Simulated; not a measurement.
System: Se vacancy in monolayer 1H WSe2 (neutral cell). Calculation: PBE, PAW (plane waves to 420 eV).

Settings: 48 host sites, the relaxed PBE lattice, the Γ point alone, smearing 0.01 eV, spin-restricted, no image-charge correction. Static, classical nuclei. Spin-orbit coupling is left out. The charge state is imposed; whether it is stable for some Fermi level was not computed. Forms of the defect that were not tried may lie lower.

Barriers: single points on a 2×2×1 k-point mesh through Γ at the bands' geometries (they differ from the bands' own by up to 0.06 eV, and are uncertain by about as much).

Relaxed starting cell (atoms counted from 1):

```yaml
crystal:
  lattice:
    - [13.28089, 0.00000, 0.00000]
    - [-6.64045, 11.50159, 0.00000]
    - [0.00000, 0.00000, 20.00000]
  atoms:
    - { symbol: W, position: [0.08776, 0.16157, 0.49643] }
    - { symbol: W, position: [0.08278, 0.41562, 0.50111] }
    - { symbol: W, position: [0.08277, 0.66815, 0.50109] }
    - { symbol: W, position: [0.08777, 0.92719, 0.49642] }
    - { symbol: W, position: [0.32217, 0.16160, 0.49641] }
    - { symbol: W, position: [0.33101, 0.41367, 0.49916] }
    - { symbol: W, position: [0.33202, 0.66652, 0.50073] }
    - { symbol: W, position: [0.33099, 0.91835, 0.49913] }
    - { symbol: W, position: [0.58120, 0.16657, 0.50110] }
    - { symbol: W, position: [0.58122, 0.41564, 0.50110] }
    - { symbol: W, position: [0.58282, 0.66652, 0.50073] }
    - { symbol: W, position: [0.58282, 0.91731, 0.50072] }
    - { symbol: W, position: [0.83372, 0.16657, 0.50111] }
    - { symbol: W, position: [0.83257, 0.41676, 0.50196] }
    - { symbol: W, position: [0.83369, 0.66813, 0.50110] }
    - { symbol: W, position: [0.83568, 0.91834, 0.49916] }
    - { symbol: Se, position: [0.16573, 0.32544, 0.58261] }
    - { symbol: Se, position: [0.16617, 0.58360, 0.58484] }
    - { symbol: Se, position: [0.16571, 0.84128, 0.58259] }
    - { symbol: Se, position: [0.40806, 0.08363, 0.58259] }
    - { symbol: Se, position: [0.40810, 0.32545, 0.58260] }
    - { symbol: Se, position: [0.41458, 0.58084, 0.58362] }
    - { symbol: Se, position: [0.41457, 0.83478, 0.58360] }
    - { symbol: Se, position: [0.66575, 0.08315, 0.58484] }
    - { symbol: Se, position: [0.66445, 0.33271, 0.58522] }
    - { symbol: Se, position: [0.66574, 0.58359, 0.58485] }
    - { symbol: Se, position: [0.66850, 0.83476, 0.58361] }
    - { symbol: Se, position: [0.92390, 0.08362, 0.58262] }
    - { symbol: Se, position: [0.91663, 0.33271, 0.58523] }
    - { symbol: Se, position: [0.91662, 0.58491, 0.58521] }
    - { symbol: Se, position: [0.92390, 0.84126, 0.58260] }
    - { symbol: Se, position: [0.16590, 0.08346, 0.40805] }
    - { symbol: Se, position: [0.16385, 0.33128, 0.41563] }
    - { symbol: Se, position: [0.16497, 0.58298, 0.41761] }
    - { symbol: Se, position: [0.16383, 0.83355, 0.41559] }
    - { symbol: Se, position: [0.41581, 0.08552, 0.41560] }
    - { symbol: Se, position: [0.41580, 0.33131, 0.41561] }
    - { symbol: Se, position: [0.41581, 0.58328, 0.41687] }
    - { symbol: Se, position: [0.41581, 0.83352, 0.41686] }
    - { symbol: Se, position: [0.66637, 0.08437, 0.41761] }
    - { symbol: Se, position: [0.66599, 0.33349, 0.41793] }
    - { symbol: Se, position: [0.66634, 0.58300, 0.41761] }
    - { symbol: Se, position: [0.66607, 0.83353, 0.41687] }
    - { symbol: Se, position: [0.91806, 0.08550, 0.41562] }
    - { symbol: Se, position: [0.91587, 0.33347, 0.41794] }
    - { symbol: Se, position: [0.91583, 0.58334, 0.41793] }
    - { symbol: Se, position: [0.91804, 0.83354, 0.41562] }
```

End state 1 differs by these moves (Å; atoms that move under 0.08 Å are left out):

```tsv
atom	element	Δx	Δy	Δz
1	W	-0.08	0.06	0.09
4	W	0.04	-0.10	0.05
5	W	0.22	0.00	0.00
8	W	0.04	0.10	-0.05
9	W	-0.08	-0.06	-0.09
17	Se	-0.03	0.08	0.05
19	Se	0.12	0.00	0.00
20	Se	-3.10	0.00	0.00
21	Se	0.11	0.00	0.00
24	Se	-0.10	0.01	-0.04
25	Se	-0.03	-0.08	-0.05
28	Se	-0.10	-0.01	0.04
32	Se	0.02	0.02	0.15
36	Se	0.02	-0.02	-0.15
```

**Question.** What is the computed forward and backward barriers to end state 1 (PBE, PAW)?

**Answer.** forward 2.48 eV, backward 2.48 eV; at the saddle point atom 20 has neighbours Se at 2.77; W at 2.40, W at 2.87, W at 2.89 Å. The program found a first-order saddle point.
